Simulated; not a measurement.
Take BP in the zinc blende structure (space group F-43m, No. 216; a = 4.548 Å) as the base. Axes: x, y, z lie along the cube axes.

Computed with an electronic-structure code, PBE, PAW, cutoff 420 eV, no spin-orbit coupling, earlier PAW set.

Strains are applied to the cell and any free atomic positions relax.

One change was made to it. Results:

| quantity | base | after |
|---|---|---|
| smallest direct gap | 3.39 eV | 3.03 eV |
| band gap | 1.25 eV | 1.03 eV |

Problem. Name the change that was made.
(A) uniaxial strain ε_xx = −2.66 %
(B) tensor shear ε_xy = −1.46 %
(C) isotropic strain −4.73 %
(D) uniaxial strain ε_xx = −0.44 %

Solution. B, tensor shear ε_xy = −1.46 %. For comparison, the smallest direct gap in the other runs: isotropic strain −4.73 % gives 3.66 eV; uniaxial strain ε_xx = −2.66 % gives 3.16 eV; uniaxial strain ε_xx = −0.44 % gives 3.36 eV.

Whether these cells are dynamically stable was not tested.
